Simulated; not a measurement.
Take KMgF₃ in the cubic perovskite structure (space group Pm-3m, No. 221; a = 3.991 Å) as the base. Axes: x, y, z lie along the cube axes.

Modification: biaxial strain −2.53 %, plane normal [110], relaxed out of plane (Cartesian); in-plane vectors clamped, the third vector and the atoms free.

Levels (PAW): PBEsol (420 eV, no spin-orbit coupling); r2SCAN (500 eV, no spin-orbit coupling); HSE06 (420 eV, scalar-relativistic without spin-orbit coupling).

One geometry, relaxed with PBEsol, under each level:

| level | band gap | lowest conduction level above the VBM at special points | pressure |
|---|---|---|---|
| PBEsol | 7.35 eV | Γ 7.35 eV; S 10.10 eV; Z 10.20 eV; T 10.27 eV | 2.83 GPa |
| r2SCAN | 8.49 eV | Γ 8.49 eV; S 11.16 eV; Z 11.25 eV; T 11.36 eV | 2.34 GPa |
| HSE06 | ___ | ___ | – |

Give the withheld HSE06 results.


- HSE06, band gap: 9.80 eV
- HSE06, lowest conduction level above the VBM at special points: Γ 9.80 eV; S 12.59 eV; Z 12.69 eV

Single points use the geometry relaxed with PBEsol. Their cutoffs differ, which shifts pressures a little. HSE06 gaps are upper bounds (no full band path). Stability against distortions was not tested. k-point labels follow each cell's own Brillouin zone.
